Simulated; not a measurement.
## Effect of uniaxial strain ε_zz = −1.50 % on Ba

Base system: Ba in the bcc (W type) structure (space group Im-3m, No. 229; a = 5.024 Å; relaxed with 0.1 eV smearing). Axes: x, y, z lie along the cube axes.

Perturbation: uniaxial strain ε_zz = −1.50 %, all other strain components held at zero, atoms relaxed at fixed cell.

Method: PBE/PAW, no spin-orbit coupling. k-mesh 19×19×19 (Γ-centred); smearing 0.1 eV (Fermi–Dirac).

The shortest interatomic distance falls by 0.022 Å, from 4.351 Å to 4.329 Å and the energy goes up by 0.5 meV/atom. The pressure (mean of the normal stresses, compression positive) stays essentially unchanged (0.0 GPa against 0.1 GPa) and the band gap stays zero. The stress (xx, yy, zz, yz, xz, xy; compression positive) comes out as (0.1, 0.1, 0.2, 0.0, 0.0, 0.0) GPa.

Cost of the whole job for the changed cell (relaxation, final SCF and bands): about 18 core-seconds (a rough figure).

Stability against distortions was not tested.
